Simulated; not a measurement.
Input:

```
CELL_PARAMETERS angstrom
      3.84928     0.00000     0.00000
      0.00000     3.84928     0.00000
      1.92464    -1.92464     2.72185
ATOMIC_POSITIONS crystal
  Si 0.75000 0.75000 0.50000
  Si 0.00000 0.00000 0.00000
```

Space group of this cell: Fd-3m, diamond. The cell is taken as given.

The current runs along the normal of the first two printed vectors, the (001) plane. All runs by the program, plane waves and PAW, without spin-orbit coupling; the base is r2SCAN.

```csv
run,mean pressure (GPa),gap (eV),mid-gap κ (1/Å)
base,0.0,0.77,0.125
all lengths scaled by 0.98,6.7,0.66,(withheld)
all lengths scaled by 1.02,-5.1,0.87,0.120
lda in place of r2scan,-2.1,0.48,0.096
"lengths across the current scaled by 1.02, ions clamped",-3.5,0.62,0.107
"lengths along the current scaled by 0.97, ions clamped",3.1,(withheld),(withheld)
"lengths along the current scaled by 1.03, ions clamped",-2.7,0.66,0.129
pbesol in place of r2scan,-0.5,(withheld),(withheld)
```

Q: Complete the blanks.

A: 
- all lengths scaled by 0.98, mid-gap κ (1/Å): 0.124
- lengths along the current scaled by 0.97, ions clamped, gap (eV): 0.37
- lengths along the current scaled by 0.97, ions clamped, mid-gap κ (1/Å): 0.093
- pbesol in place of r2scan, gap (eV): 0.47
- pbesol in place of r2scan, mid-gap κ (1/Å): 0.097
